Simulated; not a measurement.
## A computed series for BN: response to strain

The parent structure is BN in the zinc blende structure (space group F-43m, No. 216; a = 3.625 Å). Axes: x, y, z lie along the cube axes.

Strains are applied to the cell and any free atomic positions relax.

Level of theory: PBE, spin-orbit coupling left out.

```csv
uniaxial strain ε_zz (%),band gap (eV)
0,4.46
0.5,?
1,4.36
1.5,4.31
2,4.27
2.5,4.22
3,4.17
```

Q: Fit E_g = E₀ + Dε (ε in %) to the rows shown and predict the withheld row.

A: Least squares on the printed values gives E₀ = 4.46 eV, D = -95.7 meV per % of strain (largest residual 0.00 eV); this predicts 4.41 eV, and the run gives 4.41 eV, in agreement.

Stability against distortions was not tested.
